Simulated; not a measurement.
Cell and atoms of molten Ge12N12Te36: The frame is taken from the liquid, at a set temperature of 1300 K (mean kinetic temperature of the stretch 1312 K), run with the CHGNet potential and a short-range wall. N atoms were pushed apart under 1.9 Å during the dynamics, to hinder bonds among them. The volume is set by the preparation, not predicted. It is a model cell: composition and starting density were chosen by hand, and all elements were melted together. Levels lie close to the Fermi energy in this frame, and no moments were tried. The stretch lasted under a few ps.

```yaml
crystal:
  lattice:
    - [11.84544, 0.00000, 0.00000]
    - [0.00000, 11.84544, 0.00000]
    - [0.00000, 0.00000, 11.84544]
  atoms:
    - { symbol: Ge, position: [0.95601, 0.24313, 0.96227] }
    - { symbol: Ge, position: [0.46327, 0.81543, 0.56199] }
    - { symbol: Ge, position: [0.38960, 0.61316, 0.52329] }
    - { symbol: Ge, position: [0.84359, 0.90327, 0.75547] }
    - { symbol: Ge, position: [0.20180, 0.12758, 0.08654] }
    - { symbol: Ge, position: [0.68371, 0.03662, 0.21475] }
    - { symbol: Ge, position: [0.60923, 0.87543, 0.41345] }
    - { symbol: Ge, position: [0.55383, 0.14388, 0.46740] }
    - { symbol: Ge, position: [0.63010, 0.36640, 0.79864] }
    - { symbol: Ge, position: [0.61282, 0.41337, 0.06567] }
    - { symbol: Ge, position: [0.68164, 0.19450, 0.98314] }
    - { symbol: Ge, position: [0.30354, 0.66929, 0.19306] }
    - { symbol: N, position: [0.60299, 0.24530, 0.12273] }
    - { symbol: N, position: [0.44565, 0.72143, 0.44038] }
    - { symbol: N, position: [0.09990, 0.18991, 0.23705] }
    - { symbol: N, position: [0.05583, 0.13297, 0.00603] }
    - { symbol: N, position: [0.29080, 0.17535, 0.21532] }
    - { symbol: N, position: [0.84558, 0.13117, 0.96954] }
    - { symbol: N, position: [0.64527, 0.04266, 0.37872] }
    - { symbol: N, position: [0.87081, 0.08803, 0.20658] }
    - { symbol: N, position: [0.47422, 0.20754, 0.34777] }
    - { symbol: N, position: [0.22182, 0.64561, 0.05319] }
    - { symbol: N, position: [0.71050, 0.36167, 0.95703] }
    - { symbol: N, position: [0.53911, 0.94612, 0.54730] }
    - { symbol: Te, position: [0.65687, 0.93168, 0.88690] }
    - { symbol: Te, position: [0.69295, 0.52908, 0.60546] }
    - { symbol: Te, position: [0.38608, 0.94286, 0.96716] }
    - { symbol: Te, position: [0.42993, 0.37991, 0.57274] }
    - { symbol: Te, position: [0.93550, 0.55446, 0.32217] }
    - { symbol: Te, position: [0.35177, 0.12926, 0.69217] }
    - { symbol: Te, position: [0.41201, 0.92661, 0.31401] }
    - { symbol: Te, position: [0.12621, 0.32455, 0.57547] }
    - { symbol: Te, position: [0.87161, 0.14200, 0.72284] }
    - { symbol: Te, position: [0.91535, 0.90841, 0.54347] }
    - { symbol: Te, position: [0.43046, 0.41371, 0.92003] }
    - { symbol: Te, position: [0.83876, 0.76884, 0.34832] }
    - { symbol: Te, position: [0.13324, 0.76364, 0.96576] }
    - { symbol: Te, position: [0.87425, 0.36391, 0.61356] }
    - { symbol: Te, position: [0.94023, 0.22609, 0.24243] }
    - { symbol: Te, position: [0.29934, 0.89154, 0.70681] }
    - { symbol: Te, position: [0.16639, 0.91348, 0.22699] }
    - { symbol: Te, position: [0.46963, 0.79240, 0.10389] }
    - { symbol: Te, position: [0.06390, 0.53373, 0.99569] }
    - { symbol: Te, position: [0.06085, 0.70889, 0.60271] }
    - { symbol: Te, position: [0.31070, 0.44822, 0.11821] }
    - { symbol: Te, position: [0.47361, 0.16637, 0.19827] }
    - { symbol: Te, position: [0.05675, 0.94926, 0.81455] }
    - { symbol: Te, position: [0.71910, 0.71100, 0.74131] }
    - { symbol: Te, position: [0.87755, 0.45980, 0.12317] }
    - { symbol: Te, position: [0.44603, 0.66747, 0.75777] }
    - { symbol: Te, position: [0.93518, 0.01610, 0.04923] }
    - { symbol: Te, position: [0.78961, 0.35109, 0.40387] }
    - { symbol: Te, position: [0.18226, 0.70592, 0.40051] }
    - { symbol: Te, position: [0.39837, 0.45152, 0.34314] }
    - { symbol: Te, position: [0.60995, 0.14286, 0.73060] }
    - { symbol: Te, position: [0.21222, 0.18856, 0.36009] }
    - { symbol: Te, position: [0.12517, 0.45581, 0.75542] }
    - { symbol: Te, position: [0.68338, 0.61594, 0.24131] }
    - { symbol: Te, position: [0.60245, 0.66636, 0.94012] }
    - { symbol: Te, position: [0.77998, 0.77701, 0.07268] }
```

These are PBE-D3(BJ), scalar-relativistic without spin-orbit coupling, PAW (unnamed code default set, large-core Te) (plane waves to 420 eV) values and carry that method's errors. Sampling: one k-point at (1/4, 1/4, 1/4); Fermi-Dirac width 0.1 eV; no spin polarisation. One k-point is coarse where levels lie close to the Fermi energy, as here: forces can move by some tenths of an eV/Å on a denser mesh.

### Question
What static pressure (without the ions' kinetic part) does the frame have on this sampling and cutoff?

### Answer
27.7 kbar

### Question
Which atoms bear the largest forces, and how large is the r.m.s. force component?

### Answer
Ge3 (3.51 eV/Å along [-0.52, -0.82, 0.25]), Te46 (3.42 eV/Å along [-0.44, -0.59, -0.67]), N21 (3.18 eV/Å along [-0.05, 0.47, 0.88]), N20 (2.90 eV/Å along [-0.48, -0.86, -0.15]), Ge7 (2.75 eV/Å along [0.54, 0.83, -0.12]), N23 (2.71 eV/Å along [0.27, -0.60, -0.75]), Ge2 (2.61 eV/Å along [-0.35, 0.45, 0.82]), Ge1 (2.44 eV/Å along [-0.01, 0.91, -0.41]). The r.m.s. component is 0.92 eV/Å.
